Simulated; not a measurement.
System: Hg (R-3m, No. 166, 1 atom in the cell). Method: RPBE (plane waves, PAW).

Settings: plane-wave cutoff 520 eV, 20×20×20 k mesh, Fermi–Dirac smearing 0.05 eV, scalar-relativistic PAW data made under PBE.

The cell is scaled about its equilibrium volume (c/a stays at 2.227):

Shape and atoms are relaxed at each volume.

| V (Å³/atom) | P (GPa) | direct gap at Γ (eV) | smallest gap on the k mesh (eV) |
|---|---|---|---|
| 103.940 | 0.01 | 8.330 | 4.151 |
| 106.105 | 0.00 | 8.252 | 4.175 |
| 108.271 | 0.00 | 8.177 | 4.197 |
| 110.436 | -0.01 | 8.105 | 4.219 |
| 112.601 | -0.01 | 8.037 | 4.239 |

The fundamental gap (4.20 eV at the equilibrium volume, on the SCF mesh) lies elsewhere than Γ–Γ.

Note: the relaxation could not lower the start's symmetry, so the cell can be a saddle point above a distorted one; the bulk modulus comes from volumes at which shape and atoms were relaxed.

Spin–orbit coupling is not included; with these elements it can move the gap by several tenths of an eV or more.
